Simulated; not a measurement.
Method: PBE (plane waves to 420 eV, PAW).

Planar average of the electrostatic potential across the slab, in eV from the Fermi level, for Si on the 1x1 (0001) surface of hexagonal WC (cut with top plane W), one in a 1x1 cell, started at the site 'bridge W-W (span 2.9 Å)':

(z (Å), V (eV)): (5.54, 4.91); (5.83, 4.90); (6.12, 4.90); (6.42, 4.89); (6.71, 4.87); (7.00, 4.83); (7.29, 4.74); (7.58, 4.55); (7.88, 4.19); (8.17, 3.45); (8.46, 1.98); (8.75, -0.91); (9.04, -6.97); (9.33, -14.78); (9.62, -20.08); (9.92, -20.30); (10.21, -15.67); (10.50, -9.50); (10.79, -8.26); (11.08, -9.98); (11.38, -8.53); (11.67, -6.90); (11.96, -11.57); (12.25, -18.21); (12.54, -21.42); (12.83, -19.35); (13.12, -13.14); (13.42, -7.38); (13.71, -7.93); (14.00, -9.70); (14.29, -7.94); (14.58, -7.36); (14.88, -13.08); (15.17, -19.30); (15.46, -21.38); (15.75, -18.16); (16.04, -11.48); (16.33, -6.74); (16.62, -8.34); (16.92, -9.77); (17.21, -7.93); (17.50, -8.86); (17.79, -15.18); (18.08, -20.33); (18.38, -20.72); (18.67, -15.94); (18.96, -8.23); (19.25, -2.41); (19.54, -1.44); (19.83, -4.95); (20.12, -11.01); (20.42, -14.41); (20.71, -12.70); (21.00, -6.77); (21.29, -0.53); (21.58, 2.70); (21.88, 4.27); (22.17, 4.99); (22.46, 5.31); (22.75, 5.45); (23.04, 5.51); (23.33, 5.54); (23.62, 5.55); (23.92, 5.55); (24.21, 5.55); (24.50, 5.56); (24.79, 5.56)

Model: 8-atom slab, 8.4 Å thick at the start under the adsorbate (thin: gaps and levels are the slab's own), 12x12x1 mesh, Fermi-Dirac 0.1 eV, dipole correction, 3 atoms held, the rest relaxed; symmetry of the start imposed; no spin, no spin-orbit, no U, no dispersion correction. At the end it is bonded to W. In PBE it is, or lies within 0.03 eV of, the lowest of the starts that converged.

Problem. The surface cell has an area of 7.39 Å². What dipole along the normal does the step between the two vacuum levels imply?

Solution. the top vacuum level lies 0.65 eV above the bottom one; p = −ε₀ A ΔV (ε₀ = 0.005526 e/(V·Å)) gives -0.03 e·Å a cell.
